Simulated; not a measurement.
Starting structure for H2O on the 1x1 (0001) surface of corundum (cut with top plane Al), one in a 1x1 cell, started at the site 'top Al'.

Host crystal: corundum, with a band gap (PBE, scalar-relativistic without spin-orbit coupling).

```xyz
23
Lattice="4.8088 0.0000 0.0000 -2.4044 4.1645 0.0000 0.0000 0.0000 27.5000" Properties=species:S:1:pos:R:3 pbc="T T T"
Al     2.4044     1.3882    10.3794
O      1.5165     2.8397    10.4714
O     -0.8131     4.0580    10.4714
O     -0.7034     1.4313    10.4714
Al     0.0000     0.0000    11.3378
Al     0.0000     2.7763    11.6260
O      0.7586     1.2920    12.6382
O     -1.6648     2.8615    12.6382
O      3.3105     0.0110    12.6382
Al     2.4044     1.3882    13.5459
Al     0.0000     0.0000    13.9541
O      3.9026     1.3772    14.8618
O      1.6648     2.6911    14.8618
O      1.6458     0.0962    14.8618
Al     0.0000     2.7763    15.8740
Al     2.4044     1.3882    16.1622
O      0.7034     4.1214    17.0286
O      0.8131     1.4946    17.0286
O     -1.5165     2.7130    17.0286
Al     0.0000     0.0000    17.1206
O      2.4044     4.1645    19.4406
H      3.0044     4.9345    19.5906
H      3.0044     3.3945    19.5906
```

The numbers are results of PBE (plane waves to 420 eV, PAW), not measurements.

Set-up: 23 atoms, 6.7 Å thick at the start under the adsorbate (thin: gaps and levels are the slab's own); mesh 6x6x1; 0.01 eV smearing; dipole correction on; 9 atoms held, the rest relaxed; no symmetry held; no spin, no spin-orbit, no U, no dispersion correction. Held atoms (counted from 1): 1, 2, 3, 4, 5, 6, 7, 8, 9.

Problem. Which atoms move most when this structure relaxes, how far, and what energy is gained?

Solution. the energy falls by 0.32 eV. At the end it is bonded to Al. In PBE it is, or lies within 0.03 eV of, the lowest of the starts that converged. Moves over a fifth of the largest (Å, atoms counted from 1):

```json
[
 {"atom": "H23", "Δx": "0.64", "Δy": "-0.08", "Δz": "-0.68"},
 {"atom": "H22", "Δx": "0.62", "Δy": "-0.11", "Δz": "-0.32"},
 {"atom": "O21", "Δx": "0.64", "Δy": "-0.13", "Δz": "-0.20"},
 {"atom": "Al20", "Δx": "-0.01", "Δy": "0.01", "Δz": "0.21"}
]
```

Path of the relaxation:

```json
[
 {"step": "1", "E − E_final (eV)": "0.316", "largest force component (eV/Å)": "1.159"},
 {"step": "3", "E − E_final (eV)": "0.074", "largest force component (eV/Å)": "0.557"},
 {"step": "4", "E − E_final (eV)": "0.032", "largest force component (eV/Å)": "0.398"},
 {"step": "6", "E − E_final (eV)": "0.005", "largest force component (eV/Å)": "0.182"},
 {"step": "8", "E − E_final (eV)": "0.001", "largest force component (eV/Å)": "0.056"},
 {"step": "10", "E − E_final (eV)": "0.001", "largest force component (eV/Å)": "0.075"},
 {"step": "11", "E − E_final (eV)": "0.000", "largest force component (eV/Å)": "0.046"},
 {"step": "13", "E − E_final (eV)": "0.000", "largest force component (eV/Å)": "0.016"}
]
```
